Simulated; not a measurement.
S on the 1x1 (0001) surface of hexagonal WC (cut with top plane W), one in a 2x1 cell, energies for each (14.8 Å²). Energies are against ⅛ S8(g), without zero-point or thermal terms; each row is named by its start.

Host crystal: hexagonal WC, a metal or without a clear band gap (PBE).

The numbers are results of PBE (plane waves to 420 eV, PAW), not measurements.

Set-up: 15 atoms, 8.4 Å thick at the start under the adsorbate (thin: gaps and levels are the slab's own); mesh 6x12x1; 0.1 eV smearing; dipole correction on; 6 atoms held, the rest relaxed; each run with such symmetry as its start has; spin where the adsorbate may keep a moment, no spin-orbit, no U, no dispersion correction.

A negative adsorption energy means that the adsorbate is more stable on the surface than in its reference. Starts that drift may end in the same place. Heights count from the host atoms within 0.3 Å of the top one.

```json
[
 {"starting site": "top W", "E_ads (eV)": "-2.39", "height (Å)": "1.75", "nearest host atom (Å)": "W 2.41", "bonded to": "3 W", "Δ work function (eV)": "0.29", "lateral drift (Å)": "1.6", "moment (μB)": "0.0"},
 {"starting site": "over C at depth 1.4 Å", "E_ads (eV)": "-3.09", "height (Å)": "1.70", "nearest host atom (Å)": "W 2.40", "bonded to": "3 W", "Δ work function (eV)": "0.25", "lateral drift (Å)": "0.0", "moment (μB)": "–"},
 {"starting site": "hollow W-W-W", "E_ads (eV)": "-2.39", "height (Å)": "1.75", "nearest host atom (Å)": "W 2.41", "bonded to": "3 W", "Δ work function (eV)": "0.29", "lateral drift (Å)": "0.1", "moment (μB)": "–"},
 {"starting site": "bridge W-W (span 2.9 Å)", "E_ads (eV)": "-3.09", "height (Å)": "1.70", "nearest host atom (Å)": "W 2.40", "bonded to": "3 W", "Δ work function (eV)": "0.24", "lateral drift (Å)": "0.8", "moment (μB)": "–"}
]
```
